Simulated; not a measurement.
Starting geometry of a relaxation of a model of amorphous Si24O48W, as a machine-learned potential (CHGNet) left it. It is a model cell: composition and starting density were chosen by hand, and all elements were melted together. Formal charges leave 6 electrons over.

```xyz
73
Lattice="10.3359 0.0000 0.0000 0.0000 10.3359 0.0000 0.0000 0.0000 10.3359" Properties=species:S:1:pos:R:3 pbc="T T T"
Si     8.2318     8.1090     2.8956
Si     6.4225     1.0907     0.9491
Si     5.1427     7.9909     6.8232
Si     4.9863     2.9393     7.3323
Si     8.9244     4.4053     5.3139
Si     1.3120     9.7831     8.8611
Si     0.6883     5.0934    10.0707
Si     2.8943     8.7298     0.9940
Si     6.4430     3.7821     9.7953
Si     2.7708     1.7526     7.6072
Si     9.0616     0.4389     2.1597
Si     3.1943    10.3242     3.7383
Si     6.2578     9.7373     4.5708
Si     0.0997     6.9308     4.4208
Si     4.7053     5.1815     2.9662
Si     5.9503     5.3308     5.7861
Si    10.2918     2.5176     7.1018
Si     2.1823     8.5481     6.0531
Si     5.6623     8.8624     9.8154
Si     3.8759     2.3615     2.1467
Si     6.8108     6.3336     0.9318
Si     1.9386     6.1777     2.1699
Si     8.6389     1.4680     4.8410
Si     3.3635     3.8207     9.9494
O      3.0027     1.5714     3.2748
O      1.7367     9.1665    10.3001
O     10.0484     2.4445     8.6801
O      7.9570     6.7468     2.0183
O      4.8090     3.5501     2.7804
O      6.8182     8.7742     3.3683
O      3.1004     5.4500     3.0567
O      7.4356     0.8535     2.1619
O      2.9279     2.8911     0.8837
O      6.5853    10.2591    10.0906
O      9.0843     7.8278     4.2562
O      1.0406     7.4552     5.6403
O      1.8567     8.9595     7.5749
O      9.7476     1.1760     0.9244
O      6.3075     3.1876     8.2488
O      8.4619     3.0659     4.4871
O      7.0482     2.4365     0.1908
O      3.5724     3.1078     8.4015
O      3.6779     7.8995     6.1208
O      2.3324     4.9762     9.5672
O      9.0626     9.1458     1.9493
O      7.2014     0.6944     4.9242
O      4.7714    10.2052     4.1208
O      4.2613     1.5255     6.8664
O      5.4396     5.7348     4.3037
O      2.2925     0.8156     8.8031
O      7.5524     5.1247     5.8055
O      5.0620     3.9760     6.1162
O      4.9066     1.3162     1.4108
O      0.9667     5.1220     1.3954
O      2.2634     9.8325     5.0045
O      4.3808     9.0541     0.4291
O      2.7693     9.4437     2.4413
O      5.6399     6.4384     6.9376
O      9.4305     1.3792     6.2715
O      6.1806     8.8403     5.9199
O      9.8095     3.9889     6.6108
O      5.1578     8.7095     8.2892
O      5.4471     5.9608     1.7417
O      9.5722     0.8127     3.6666
O      0.9967     7.1146     3.0819
O      4.9189     4.1951    10.1973
O      7.3095     5.0635    10.3032
O      9.9183     5.3869     4.4909
O     10.0738     9.9616     8.7480
O      6.5439     7.5744    10.2476
O      1.5645     2.3070     6.7011
O      2.7631     7.1204     1.1339
W      8.7630     1.0230     9.4385
```

These are PBE, scalar-relativistic without spin-orbit coupling (plane waves to 420 eV, PAW) values and carry that method's errors. Sampling: the zone centre alone; Fermi-Dirac width 0.02 eV; no spin polarisation. The cell may change its shape at fixed volume.

Cut-offs for bonds: Si-Si 2.60 Å, Si-O 1.92 Å, Si-W 2.74 Å, O-O 1.58 Å, O-W 2.51 Å, W-W 3.04 Å. Two cations that share two anions don't count as bonded, nor two that share one unless they lie closer than Si-Si 2.38 Å, Si-W 2.66 Å, W-W 2.95 Å.

Question: What does the relaxation do?

Answer: The energy falls by 61 meV/atom in 72 steps, and the largest force component goes from 1.49 to 0.007 eV/Å. Self-consistency was reached. Stress components of up to 1.5 GPa stay. Mean coordination at one set of cut-offs (metal atoms count anions alone where O, N, F or Cl are present): Si 3.92 to 3.92, O 2.04 to 2.02, W 4.00 to 4.00. A later run seeded with moments kept them and lay lower, so this end isn't the lowest state found.

Question: Which 6 atoms move most, and how (Å, apart from the cell's own change and a common shift)?

Answer: 
```tsv
atom	dx	dy	dz
O52	-0.46	0.94	1.07
O27	-1.10	-0.54	-0.69
O34	0.63	-1.03	-0.47
O64	0.29	0.83	-0.71
O58	0.46	0.36	-0.81
O63	0.64	-0.37	0.67
```
